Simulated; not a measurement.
Start from Li in the bcc (W type) structure (space group Im-3m, No. 229; a = 3.435 Å).

The other end (x = 1) is Na in the bcc (W type) structure (space group Im-3m, No. 229): 36.92 Å³/atom, gap zero.

Level of theory: PBE, PAW, cutoff 420 eV, no spin-orbit coupling, earlier PAW set.

Before the change:

* **Shortest interatomic distance**: 297.5 pm

The change: a fraction x = 0.75 of the Li sites is given to Na, ordered in a cell of 4 atoms (starting symmetry Immm) and fully relaxed.

Starting cell:

```yaml
crystal:
  lattice:
    - [0.00000, 0.00000, -4.03118]
    - [-4.03118, 4.03118, 0.00000]
    - [6.04676, 2.01559, 2.01559]
  atoms:
    - { symbol: Li, position: [0.00000, 0.00000, 0.00000] }
    - { symbol: Na, position: [0.50000, 0.50000, 0.00000] }
    - { symbol: Na, position: [0.25000, 0.75000, 0.50000] }
    - { symbol: Na, position: [0.75000, 0.25000, 0.50000] }
```

What happens to the mixing energy?

The mixing energy comes out as +0.03 eV/atom (to 0.01 eV only: unlike meshes or grids).

How does this affect the shortest interatomic distance?

The shortest interatomic distance goes up by 38.1 pm (297.5 pm → 335.6 pm).

These are small ordered cells, not random alloys; other orderings at the same x differ. Stability against distortions was not tested.
